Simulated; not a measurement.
```yaml
crystal:
  lattice:
    - [2.70420, 1.56127, 4.31447]
    - [-2.70420, 1.56127, 4.31447]
    - [0.00000, -3.12254, 4.31447]
  atoms:
    - { symbol: La, position: [0.25000, 0.25000, 0.25000] }
    - { symbol: La, position: [0.75000, 0.75000, 0.75000] }
    - { symbol: Ni, position: [0.00000, 0.00000, 0.00000] }
    - { symbol: Ni, position: [0.50000, 0.50000, 0.50000] }
    - { symbol: O, position: [0.79850, 0.25000, 0.70150] }
    - { symbol: O, position: [0.20150, 0.75000, 0.29850] }
    - { symbol: O, position: [0.70150, 0.79850, 0.25000] }
    - { symbol: O, position: [0.29850, 0.20150, 0.75000] }
    - { symbol: O, position: [0.25000, 0.70150, 0.79850] }
    - { symbol: O, position: [0.75000, 0.29850, 0.20150] }
```

Task: Started spin-polarised at a Fermi-Dirac width of 0.03 eV, does a moment survive in PBEsol?

Result: Yes, the run ends ferromagnetic: total moment 0.49 μB a cell, absolute 0.50 μB. This is PBEsol's weak ferromagnetism: real LaNiO3 is generally found to be a paramagnetic metal, without ferromagnetic order. Other orders weren't tried.

Spin-orbit coupling is left out.

Formula and space group known from diffraction (Crystallography Open Database), not checked to be the room-temperature form: LaNiO3 (R-3c).
